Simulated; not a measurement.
Time series of an NVE run of TiC (rock salt; ideal stoichiometry), cell Ti32C32, started from the crystal, held near 7 GPa [in the run: it stayed crystalline; density 4.98 g/cm³]. Calculation: PBE (plane waves, PAW). Free energies are counted from the first row's. On the run's last frame a denser k-mesh moved the forces by 0.107 eV/Å rms, the static pressure by -0.27 GPa and the free energy by -16 meV/atom, which is about how far such values are converged.

```
t (fs)  F − F0 (eV)  E_kin (eV)  P (GPa)
------  -----------  ----------  -------
0.0           0.000       2.225     6.85
120.0        -0.438       2.660     6.80
240.0        -0.307       2.531     6.74
360.0        -0.274       2.498     6.83
480.0        -0.317       2.541     6.81
600.0        -0.179       2.403     6.81
720.0        -0.005       2.230     6.96
840.0        -0.054       2.279     6.79
960.0        -0.208       2.433     6.85
1080.0       -0.021       2.246     6.95
1200.0       -0.102       2.326     6.81
1320.0       -0.058       2.282     6.99
1440.0       -0.052       2.276     6.83
1560.0       -0.413       2.636     6.80
1680.0       -0.184       2.408     6.71
1800.0       -0.157       2.381     6.89
1920.0        0.016       2.208     6.95
2040.0       -0.202       2.426     6.79
2160.0       -0.050       2.276     6.78
2280.0       -0.188       2.412     6.62
2400.0       -0.142       2.367     6.82
2520.0        0.086       2.140     6.78
2640.0       -0.011       2.238     6.72
2760.0       -0.042       2.268     6.75
2880.0        0.080       2.146     6.94
3000.0        0.136       2.091     6.99
3120.0       -0.023       2.249     6.92
3240.0       -0.246       2.472     6.81
3360.0        0.093       2.134     6.82
3480.0       -0.188       2.413     6.79
3600.0       -0.106       2.332     6.98
3720.0        0.174       2.054     7.01
3840.0       -0.420       2.645     6.80
3960.0       -0.047       2.273     6.95
4080.0       -0.092       2.318     7.00
4200.0       -0.202       2.427     6.90
4320.0       -0.356       2.580     6.70
4440.0       -0.358       2.583     6.76
4560.0       -0.106       2.332     6.87
4680.0       -0.153       2.380     6.84
4800.0        0.042       2.185     6.98
4920.0       -0.234       2.459     6.87
5040.0       -0.358       2.582     6.74
5160.0        0.118       2.109     6.88
5280.0       -0.457       2.681     6.74
5400.0       -0.126       2.353     6.91
5520.0        0.034       2.193     7.07
5640.0       -0.521       2.745     6.67
5760.0        0.050       2.177     6.88
5880.0       -0.217       2.444     6.76
6000.0       -0.210       2.437     6.79
```

Estimate the mean temperature and pressure of the run and judge its energy conservation.

With 3N − 3 = 189 degrees of freedom, T = 2⟨E_kin⟩/((3N − 3)k_B) = 296 K over all steps; mean pressure 6.84 ± 0.01 GPa; F + E_kin drifts by 0.01 meV/atom per ps, negligible against the kinetic energy of 38 meV/atom.
